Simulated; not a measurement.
Band offset of GaAs/ZnSe (110) on GaAs by the potential line-up, from a (110) superlattice of 13 layers of GaAs and 5 of ZnSe (both in the zinc blende type), in-plane lattice that of GaAs; the cell holds Ga13As13Zn5Se5; the substrate's cell, relaxed on its own mesh, departs from cubic by 0.1 %. Offsets are the edge of ZnSe less that of GaAs.

Values marked by level come from PBE (plane waves to 420 eV, PAW); r2SCAN (plane waves to 500 eV, PAW); HSE06 (plane waves to 420 eV, PAW). Geometries and values that name no level are of the first. Scalar-relativistic, without spin–orbit coupling; PBE gaps are too small against experiment. Its k-point mesh 8×6×1, Fermi–Dirac width 0.01 eV. HSE06 ran on meshes of its own (5×4×5); its edges and gaps are taken over the mesh and over extra points off it, mostly where PBE has its edges.

| quantity (eV) | GaAs | ZnSe |
|---|---|---|
| valence edge over the bulk's mean potential (HSE06) | 1.198 | 0.721 |
| conduction edge over the same (HSE06) | 2.193 | 2.955 |

In the superlattice the mean electrostatic potential energy in ZnSe lies -0.497 eV against that in GaAs (PBE).

Task: Work out the offsets and the type of alignment.

Result: Valence: 0.721 − (1.198) + (-0.497) = -0.97 eV. Conduction: 2.955 − (2.193) + (-0.497) = +0.27 eV. The junction is type I (straddling).
